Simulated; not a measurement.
Surface: beta-cristobalite SiO2(100) with geminal silanols, 2x2 cell, lowest Si atoms H-capped and held; cell 10.3 x 10.3 Å; in-plane lattice constant set by hand; about 5 Å thick over its heavy atoms, 20 atoms held. These are PBE-D3(BJ) (plane waves to 420 eV, PAW) values and carry that method's errors. Sampling: 1x1x1 k points. The slab states were run without spin polarisation. Results hold for this slab, coverage and mesh. No zero-point or entropy terms are included. Relaxed states are local minima reached from one prepared geometry each.

One HF a cell is brought to beta-cristobalite SiO2(100) with geminal silanols. Relaxed result near the molecule:

```csv
atom,x (Å),y (Å),z (Å)
Si(3),5.301,5.524,5.748
O(48),6.607,5.178,6.691
H(49),6.374,5.024,7.633
O(50),4.064,5.867,6.786
H(51),3.119,5.624,6.586
F(a0),5.097,5.286,9.012
H(a1),4.541,5.558,8.258
```

**Question.** What is the adsorption energy against the free HF and the slab before, and how much of it is dispersion?

**Answer.** -0.55 eV (negative: bound); the D3 term gives -0.05 eV of it. Hydrogen-bond contacts: H(a1)...O(50) 1.58 Å, F(a0)...H(49) 1.90 Å.

The cristobalite slab is an idealised model of a hydroxylated silica surface, not a relaxed bulk phase.
